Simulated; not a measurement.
## A computed series for LiBr: response to strain

Base system: LiBr in the rock salt structure (space group Fm-3m, No. 225; a = 5.511 Å). Axes: x, y, z lie along the cube axes.

Strains are applied to the cell and any free atomic positions relax; under biaxial strain the out-of-plane vector relaxes too.

Computed with PBE, PAW, 420 eV (no spin-orbit coupling).

Notes on the quantities. energy relative to the base: free energy F; pressure: mean of the normal stresses, compression positive.

```csv
case,energy relative to the base,pressure,space group
base,0 meV/atom,0.00 GPa,Fm-3m (No. 225)
"biaxial strain +4.31 %, plane normal [001], relaxed out of plane",+8.9 meV/atom,-0.94 GPa,I4/mmm (No. 139)
"biaxial strain +4.95 %, plane normal [111], relaxed out of plane",+16 meV/atom,-1.53 GPa,R-3m (No. 166)
isotropic strain +3.87 %,+20 meV/atom,-2.28 GPa,Fm-3m (No. 225)
uniaxial strain ε_xx = −2.85 %,+2.5 meV/atom,0.84 GPa,I4/mmm (No. 139)
uniaxial strain ε_xx = +3.82 %,+3.4 meV/atom,-0.83 GPa,I4/mmm (No. 139)
uniaxial strain ε_xx = +3.96 %,+3.6 meV/atom,-0.85 GPa,I4/mmm (No. 139)
uniaxial strain ε_yy = +0.38 %,0.0 meV/atom,-0.10 GPa,I4/mmm (No. 139)
uniaxial strain ε_zz = +2.31 %,+1.3 meV/atom,-0.54 GPa,I4/mmm (No. 139)
tensor shear ε_xz = −0.81 %,+0.3 meV/atom,0.00 GPa,Immm (No. 71)
```

Stability against distortions was not tested.
